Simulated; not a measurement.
Output of an unnamed-code run (abridged):

```
WARN dft: RAYON_NUM_THREADS=1 ignored (pool sized by the plan → 1); use --threads N
basis.fft_grid_basis auto: the FFT boxes are laid along the combinations [[1, 1, 0], [0, 1, 1], [0, 0, 1]] of the cell's own vectors, 5.318, 3.187 and 5.957 Å …
Pseudopotentials: kind: paw
Pseudopotential: Mg, paw, valence charge 10
Pseudopotential: Cd, paw, valence charge 20
Crystal: 4 atoms, lattice volume = 86.210 Å³
Basis set: ecut = 420 eV, 1669 PW (Γ), FFT grids on a1+a2, a2+a3, a3, exchange–correlation on 72×48×80 points (8 copies of the dense FFT grid, shifted against one another)
Bands: 42, of which v1, the nominal top of the filled ones, is band 35 counted from 1 (34 counted from 0)
Symmetry: 4 space group operations
Space group: Imm2 (ITA 44), of the structure as read, at distance tolerance 4.4e-5 Å
k-points: 64 of 343 (time reversal used)
PAW frozen core: Mg, regenerated for the run's functional, and the local potential with it
PAW frozen core: Cd, regenerated for the run's functional, and the local potential with it
Initial density: superposition of atomic densities (chi_scale 0.1, normalization cell, long waves kept (reshape's long-wave potential 0.00 eV rms))
Initial wavefunctions: pseudopotential atomic-orbital guess
Eigensolver: davidson
Functional: x = pbesol(κ = 0.804, μ = 0.12345679012345678), c = pbesol(β = 0.046)
SCF iter   1: F=—  HF=-26465.316825 eV  |F-HF|=—  |Δ(HF+E_count)|=         —  Δρ=4.06e-2  dr2=2.27e0  ethr=3.10e-3  ⟨swp⟩=7.0  Hψ=9827  notcnv=0
all-band conjugate gradients solve this SCF's bands
preconditioner: auto → Kerker (q_TF=auto, 2.635 Å⁻¹)
SCF iter   2: F=—  HF=-26464.831728 eV  |F-HF|=—  |Δ(HF+E_count)|=   4.85e-1  Δρ=1.87e-2  dr2=6.24e-1  ethr=3.10e-3  ⟨swp⟩=3.0  Hψ=4633  notcnv=0  defer=91
SCF iter   3: F=—  HF=-26464.665318 eV  |F-HF|=—  |Δ(HF+E_count)|=   1.66e-1  Δρ=6.99e-3  dr2=1.09e-1  ethr=8.91e-4  ⟨swp⟩=2.3  Hψ=3158  notcnv=0  defer=91
SCF iter   4: F=—  HF=-26464.638999 eV  |F-HF|=—  |Δ(HF+E_count)|=   2.63e-2  Δρ=2.15e-3  dr2=6.52e-3  ethr=1.55e-4  ⟨swp⟩=3.1  Hψ=4651  notcnv=0  defer=92
SCF iter   5: F=—  HF=-26464.637417 eV  |F-HF|=—  |Δ(HF+E_count)|=   1.58e-3  Δρ=5.31e-4  dr2=5.42e-4  ethr=9.32e-6  ⟨swp⟩=2.9  Hψ=4207  notcnv=0  defer=92
SCF iter   6: F=—  HF=-26464.637292 eV  |F-HF|=—  |Δ(HF+E_count)|=   1.24e-4  Δρ=2.13e-4  dr2=7.87e-5  ethr=7.74e-7  ⟨swp⟩=2.0  Hψ=4614  notcnv=0  defer=92
SCF iter   7: F=—  HF=-26464.637268 eV  |F-HF|=—  |Δ(HF+E_count)|=   2.40e-5  Δρ=5.92e-5  dr2=3.21e-6  ethr=1.12e-7  ⟨swp⟩=2.0  Hψ=4663  notcnv=0  defer=92
SCF iter   8: F=—  HF=-26464.637268 eV  |F-HF|=—  |Δ(HF+E_count)|=   1.64e-7  Δρ=1.30e-5  dr2=1.59e-7  ethr=4.59e-9  ⟨swp⟩=2.2  Hψ=4539  notcnv=0  defer=92
SCF iter   9: F=-26464.637268 eV  HF=-26464.637268 eV  |F-HF|=1.46e-8  |Δ(HF+E_count)|=   3.24e-9  Δρ=5.20e-6  dr2=1.93e-8  ethr=1.43e-10  ⟨swp⟩=9.4  Hψ=11392  notcnv=0
SCF 1 converged in 9 iterations: F = -26464.637268 eV  dr2 = 1.93e-8
SCF converged after 9 iterations
Free energy (F): -26464.637268 eV
Harris-Foulkes:  -26464.637268 eV  (|F-HF|=1.46e-8)
Internal energy: -26464.627946 eV  (E = F + TS)
E sigma→0 (E₀):  -26464.632607 eV
Entropy (-TS):   -0.009322 eV (-2.330 meV/atom)
Fermi energy:    12.472894 eV
--- Per-component energies (eV) ---
  E_band       = -1601.117993
  E_kinetic    = 1391.682404
  E_local      = -11083.186789  (includes V_loc(G=0)·N_el)
  E_nonlocal   = 559.182921
  E_hartree    = 4929.695781
  E_xc         = -494.393632
  E_vxc        = -623.296034  (∫ρ·V_xc dr)
  E_paw        = -12373.938129  (= ΣΔE_a)
  E_vpaw       = -1704.893033  (= ΣTr[D̂ρ^β])
  E_aug_tail   = 0.000740  (compensation charges beyond the density's cutoff)
  E_ewald      = -9394.755988
  E_core_change = 1.084745  (= ΣΔE_core)
  E_smearing   = -0.009322  (= −TS)
  E_closure    = 0.000000  (closes the sum)
  Σ components = -26464.637268   (vs F -26464.637268, Δ=0.00e0)
--- Forces (eV/Å), atoms counted from 1 ---
  atom   1  Mg    -0.00000000     0.00000000     0.00272534
  atom   2  Cd    -0.00000000     0.00000000     0.00215647
  atom   3  Cd     0.00000000     0.01494015    -0.00244657
  atom   4  Cd    -0.00000000    -0.01494015    -0.00244657
  max |Σ_I F_I| component: 1.13e-5 eV/Å
--- Stress (GPa, compression-positive) ---
       -3.810104      -0.000000      -0.000000
       -0.000000      -0.871718       0.000000
       -0.000000       0.000000      -1.216247
  P = ⅓ Tr σ = -1.9660 GPa (-19.660 kbar)
  The stress holds the Pulay correction. Without it, at fixed plane waves, as pw.x and ABINIT print it: P = -1.9833 GPa
--- Band table (eV; the first three rows and the last of 64) ---
  k-point 0: bands = ["-90.4435", "-90.4413", "-90.4302", "-63.5696", "-51.5279", "-51.5244", "-51.5192", "-51.5137", "-51.5052", "-51.5032", "-51.4937", "-51.4936", "-51.4881", "-30.5139", "-30.5079", "-30.5027", "2.8853", "2.9302", "3.0397", [...]
  k-point 1: bands = ["-90.4433", "-90.4413", "-90.4301", "-63.5694", "-51.5263", "-51.5233", "-51.5189", "-51.5161", "-51.5084", "-51.5035", "-51.4970", "-51.4940", "-51.4885", "-30.5136", "-30.5076", "-30.5059", "2.9444", "3.0767", "3.1207", [...]
  k-point 2: bands = ["-90.4427", "-90.4413", "-90.4299", "-63.5690", "-51.5226", "-51.5221", "-51.5190", "-51.5186", "-51.5155", "-51.5046", "-51.5026", "-51.4969", "-51.4898", "-30.5131", "-30.5130", "-30.5069", "3.0596", "3.2015", "3.2198", [...]
  k-point 63: bands = ["-90.4432", "-90.4413", "-90.4302", "-63.5694", "-51.5263", "-51.5173", "-51.5162", "-51.5162", "-51.5085", "-51.5043", "-51.4968", "-51.4959", "-51.4945", "-30.5137", "-30.5076", "-30.5059", "2.9595", "3.0675", "3.1511", [...]
```

The structure:

```xyz
4
Lattice="-1.5934 5.0869 2.6590 1.5934 -5.0869 2.6590 1.5934 5.0869 -2.6590" Properties=species:S:1:pos:R:3 pbc="T T T"
Mg     0.0000     0.0000     3.5399
Cd     1.5934     0.0000     0.8974
Cd     1.5934     2.5296     2.6562
Cd     1.5934    -2.5296     2.6562
```

### Question
What input produced this log?

### Answer
Other spellings and defaults could give the same log, and not every line can be read from it. The input that was run (DFT, PBEsol, plane waves, PAW files made with PBE):

Unnamed-code input:
```yaml
# MgCd3
crystal:
  lattice:
    - [-1.593384, 5.086906, 2.659031]
    - [1.593384, -5.086906, 2.659031]
    - [1.593384, 5.086906, -2.659031]
  atoms:
    - { symbol: Mg, position: [0.665640, 0.665640, 0.000000] }
    - { symbol: Cd, position: [0.168750, 0.668750, 0.500000] }
    - { symbol: Cd, position: [0.748110, 0.999470, 0.748640] }
    - { symbol: Cd, position: [0.250830, 0.999470, 0.251360] }
basis:
  ecutwfc: 420.0 eV
kpoints:
  mp_grid: { grid: [7, 7, 7] }
hamiltonian:
  xc: pbesol
  pseudopotentials: { paw: { folder: ./paw }, kind: paw }
scf:
  occupations: { method: fermi_dirac, width: 0.05 eV }
output:
  forces: true
  eigenvalues: true
  stress: true
```

The starting cell comes from a database of computed structures (which also holds hypothetical and non-ambient phases and stackings), without a prior relaxation at this level. Its lattice was rescaled by a random factor within 2.5 % of one. The unnamed code's pressure includes its estimate of the finite-basis (Pulay) stress.

The unnamed code is a first-principles code.
